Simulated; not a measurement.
Take Al in the fcc (Cu type) structure (space group Fm-3m, No. 225; relaxed with 0.1 eV smearing) as the base.

```
CELL_PARAMETERS angstrom
      0.00000     1.99618     1.99618
      1.99618     0.00000     1.99618
      1.99618     1.99618     0.00000
ATOMIC_POSITIONS crystal
  Al 0.00000 0.00000 0.00000
```

Cartesian axes are those of the cell as printed.

All numbers come from an electronic-structure code, r2SCAN, PAW, cutoff 500 eV, no SOC, earlier PAW set.

The change: tensor shear ε_yz = −1.43 % (engineering shear γ = -0.0286); the atoms relax in the strained cell.

Problem. What happens to the stress?

Solution. The stress (xx, yy, zz, yz, xz, xy; compression positive) amounts to (0.1, 0.1, 0.1, 1.3, 0.0, 0.0) GPa.

Problem. What does the calculation give for the energy relative to the base after the change?

Solution. The energy goes up by 1.7 meV/atom.

Stability against distortions was not tested.
